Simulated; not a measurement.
Sc on the Ta site in epsilon TaN

Method: PBE, PAW (plane waves to 420 eV). Cell and caveats: 72-site cell; 4×4×4 Γ-centred k-points; start: the Ta(1) site; no spin–orbit coupling; not converged in cell size; the relaxation kept the symmetry of the starting site; flagged in the runs: a host that isn't quite at rest in this cell.

Neighbours after relaxation, in Å: of the Sc atom: N 2.10, N 2.10, N 2.10, Ta 2.96, Ta 2.96.

```json
[
 {"charge": "0", "moment (μB)": "not spin-polarised", "point group": "D3h", "largest move off a lattice site (Å)": "0.05"}
]
```

Point groups are those of the whole cell at tolerances of 0.03 and 0.1 Å ("near" where only the looser one holds); none is given for unsettled states.

Flagged in the runs: a host that isn't quite at rest in this cell.

All states together cost around 29 core-minutes (rough).
